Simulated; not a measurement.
# Response to strain in BaZrO3

The parent structure is BaZrO₃ in the cubic perovskite structure (space group Pm-3m, No. 221).

```
CELL_PARAMETERS angstrom
      4.18064     0.00000     0.00000
      0.00000     4.18064     0.00000
      0.00000     0.00000     4.18064
ATOMIC_POSITIONS crystal
  Ba 0.00000 0.00000 0.00000
  Zr 0.50000 0.50000 0.50000
  O  0.50000 0.00000 0.50000
  O  0.00000 0.50000 0.50000
  O  0.50000 0.50000 0.00000
```

Cartesian axes are those of the cell as printed.

Strains are applied to the cell and any free atomic positions relax; under biaxial strain the out-of-plane vector relaxes too.

All numbers come from PBEsol, PAW, 420 eV (no spin-orbit coupling).

Notes on the quantities. energy relative to the base: free energy F.

```tsv
biaxial strain, plane normal [001], relaxed out of plane (%)	energy relative to the base (meV/atom)
0	0.0
0.6	1.1
1.2	?
1.8	10.1
2.4	17.6
3	27.1
```

Q: Fit ΔE = Aε² + Bε³ (ε in %) to the rows shown and predict the withheld row.

A: Least squares on the printed values gives A = 3.25 and B = -0.081 meV/atom (largest residual 0.1 meV/atom); this predicts 4.5 meV/atom, and the run gives 4.6 meV/atom, in agreement.

No phonon test of stability was made.
